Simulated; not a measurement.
Base system: BP in the zinc blende structure (space group F-43m, No. 216; a = 4.548 Å). Axes: x, y, z lie along the cube axes.

Method: PBE, without spin-orbit coupling.

A first run, uniaxial strain ε_xx = −1.91 %, gives secant values C11 ≈ 350 GPa and C12 ≈ 81 GPa from its stress. A second run applies uniaxial stress, 5 GPa compression along z.

Problem. What does linear elasticity predict for Young's modulus in the second run, and what does the run give?

Solution. Linear elasticity: (C11 − C12)(C11 + 2 C12)/(C11 + C12) = 320 GPa. The run gives 310 GPa; any difference comes from nonlinear terms at these strains and numerical noise.

Stability under load was not tested beyond the relaxation.
